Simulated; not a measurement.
Electronic density of states of amorphous IGZO (In9Ga9Zn9O37), density 5.90 g/cm³, on a 2×2×2 Γ-centred mesh with a Gaussian width of 0.1 eV; energies count from the Fermi level. Cell and mesh are small, so fine structure isn't converged. All values below come from PBE, scalar-relativistic without spin-orbit coupling (plane waves to 420 eV, PAW). Sampling: a 2×2×2 Γ-centred mesh; Fermi-Dirac width 0.01 eV; collinear spin, started from moments on atoms (at the end a net moment of 0.3 μB, with unpaired spins of both signs, a broken-symmetry state; no other order was tried). The usual formal charges leave 2 holes over, so the level spacing at the Fermi energy parts defect or band states and needn't be the band gap. In the spin-polarised cell the level spacing at the Fermi energy can part levels of unlike spin. At PBE the levels at the empty edge of the gap are localised (band-tail or defect states), and the nearest spread-out levels lie 0.9 eV apart at the zone centre. The missing electrons leave holes in defect levels or at the top of the filled states, and the levels at the Fermi energy are partly filled.

A CHGNet melt-quench gave the starting glass, which DFT then relaxed. O atoms were pushed apart under 1.9 Å during the dynamics, to hinder bonds among them. The hot cell started wider than the set density and was brought back towards it in steps. It is the lowest in DFT energy of 2 quenches. It is a model cell: composition and starting density were chosen by hand, and all elements were melted together. No dispersion term was used. Its density started from a set value of 5.84 and ended at 5.90 g/cm³. The quench (nominally 320 K/ps over its main leg) was far faster than any real one, so the model tends to hold more defects than a real film. A cell of this size samples the disorder only roughly. Volume and shape were free in the relaxation.

(E - EF (eV), states/(eV atom)): (-12.00, 0.57); (-11.90, 0.38); (-11.80, 0.24); (-11.70, 0.08); (-11.60, 0.01); (-11.50, 0.00); (-11.40, 0.00); (-11.30, 0.00); (-11.20, 0.00); (-11.10, 0.00); (-11.00, 0.00); (-10.90, 0.00); (-10.80, 0.00); (-10.70, 0.00); (-10.60, 0.00); (-10.50, 0.00); (-10.40, 0.00); (-10.30, 0.00); (-10.20, 0.00); (-10.10, 0.00); (-10.00, 0.00); (-9.90, 0.00); (-9.80, 0.00); (-9.70, 0.00); (-9.60, 0.00); (-9.50, 0.00); (-9.40, 0.00); (-9.30, 0.00); (-9.20, 0.00); (-9.10, 0.00); (-9.00, 0.00); (-8.90, 0.00); (-8.80, 0.00); (-8.70, 0.00); (-8.60, 0.00); (-8.50, 0.00); (-8.40, 0.00); (-8.30, 0.00); (-8.20, 0.00); (-8.10, 0.00); (-8.00, 0.00); (-7.90, 0.00); (-7.80, 0.00); (-7.70, 0.00); (-7.60, 0.00); (-7.50, 0.00); (-7.40, 0.00); (-7.30, 0.00); (-7.20, 0.00); (-7.10, 0.00); (-7.00, 0.00); (-6.90, 0.00); (-6.80, 0.00); (-6.70, 0.02); (-6.60, 0.09); (-6.50, 0.16); (-6.40, 0.30); (-6.30, 0.36); (-6.20, 0.33); (-6.10, 0.36); (-6.00, 0.39); (-5.90, 0.43); (-5.80, 0.49); (-5.70, 0.53); (-5.60, 0.58); (-5.50, 0.66); (-5.40, 0.76); (-5.30, 0.86); (-5.20, 0.98); (-5.10, 1.18); (-5.00, 1.24); (-4.90, 1.18); (-4.80, 1.27); (-4.70, 1.40); (-4.60, 1.36); (-4.50, 1.26); (-4.40, 1.09); (-4.30, 0.83); (-4.20, 0.69); (-4.10, 0.60); (-4.00, 0.57); (-3.90, 0.62); (-3.80, 0.63); (-3.70, 0.63); (-3.60, 0.61); (-3.50, 0.61); (-3.40, 0.66); (-3.30, 0.62); (-3.20, 0.58); (-3.10, 0.60); (-3.00, 0.65); (-2.90, 0.63); (-2.80, 0.58); (-2.70, 0.59); (-2.60, 0.65); (-2.50, 0.67); (-2.40, 0.67); (-2.30, 0.69); (-2.20, 0.68); (-2.10, 0.70); (-2.00, 0.72); (-1.90, 0.74); (-1.80, 0.78); (-1.70, 0.76); (-1.60, 0.73); (-1.50, 0.76); (-1.40, 0.80); (-1.30, 0.87); (-1.20, 0.89); (-1.10, 0.91); (-1.00, 0.99); (-0.90, 0.99); (-0.80, 0.98); (-0.70, 0.97); (-0.60, 0.92); (-0.50, 0.86); (-0.40, 0.78); (-0.30, 0.73); (-0.20, 0.64); (-0.10, 0.43); (0.00, 0.27); (0.10, 0.15); (0.20, 0.03); (0.30, 0.00); (0.40, 0.00); (0.50, 0.00); (0.60, 0.00); (0.70, 0.00); (0.80, 0.01); (0.90, 0.02); (1.00, 0.01); (1.10, 0.00); (1.20, 0.00); (1.30, 0.00); (1.40, 0.00); (1.50, 0.00); (1.60, 0.00); (1.70, 0.00); (1.80, 0.00); (1.90, 0.00); (2.00, 0.02); (2.10, 0.05); (2.20, 0.09); (2.30, 0.07); (2.40, 0.01); (2.50, 0.00); (2.60, 0.02); (2.70, 0.05); (2.80, 0.08); (2.90, 0.10); (3.00, 0.07); (3.10, 0.05); (3.20, 0.08); (3.30, 0.08); (3.40, 0.05); (3.50, 0.05); (3.60, 0.04); (3.70, 0.06); (3.80, 0.11); (3.90, 0.11); (4.00, 0.11); (4.10, 0.17); (4.20, 0.17); (4.30, 0.19); (4.40, 0.24); (4.50, 0.21); (4.60, 0.18); (4.70, 0.23); (4.80, 0.20); (4.90, 0.17); (5.00, 0.22); (5.10, 0.25); (5.20, 0.20); (5.30, 0.20); (5.40, 0.21); (5.50, 0.22); (5.60, 0.26); (5.70, 0.28); (5.80, 0.31); (5.90, 0.34); (6.00, 0.37); (6.10, 0.35); (6.20, 0.30); (6.30, 0.26); (6.40, 0.29); (6.50, 0.29); (6.60, 0.30); (6.70, 0.37); (6.80, 0.36); (6.90, 0.29); (7.00, 0.25); (7.10, 0.26); (7.20, 0.34); (7.30, 0.38); (7.40, 0.35); (7.50, 0.33); (7.60, 0.34); (7.70, 0.34); (7.80, 0.32); (7.90, 0.32); (8.00, 0.34); (8.10, 0.33); (8.20, 0.25)
